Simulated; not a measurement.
Take TiC in the rock salt structure (space group Fm-3m, No. 225; a = 4.328 Å) as the base.

Structures relaxed with r2SCAN, PAW, 500 eV (no spin-orbit coupling).

Base:

Simulated powder pattern, Mo Kα, λ = 0.71073 Å (kinematic, ideal powder, no thermal factors, no anomalous dispersion; the 14 strongest lines at most, above 2 %, up to 2θ = 40°):

| 2θ (°) | I/Imax (%) | hkl |
|---|---|---|
| 16.35 | 84 | (111) |
| 18.90 | 100 | (200) |
| 26.86 | 63 | (220) |
| 31.61 | 34 | (311) |
| 33.05 | 20 | (222) |
| 38.35 | 8.8 | (400) |

Modification: full substitution C → O; the structure is relaxed again.

Task: Predict the new powder pattern.

Result: 
Simulated powder pattern, Mo Kα, λ = 0.71073 Å (kinematic, ideal powder, no thermal factors, no anomalous dispersion; the 14 strongest lines at most, above 2 %, up to 2θ = 40°):

| 2θ (°) | d (Å) | I/Imax (%) | hkl |
|---|---|---|---|
| 16.63 | 2.458 | 48 | (111) |
| 19.22 | 2.128 | 100 | (200) |
| 27.32 | 1.505 | 62 | (220) |
| 32.15 | 1.283 | 21 | (311) |
| 33.62 | 1.229 | 19 | (222) |
| 39.01 | 1.064 | 8.1 | (400) |

The indices refer to each structure's own conventional cell; one index is shown for lines that coincide.

Whether these cells are dynamically stable was not tested. No Hubbard U is applied, and correlation can decide whether such a compound is a metal. All final runs are without spin polarisation.
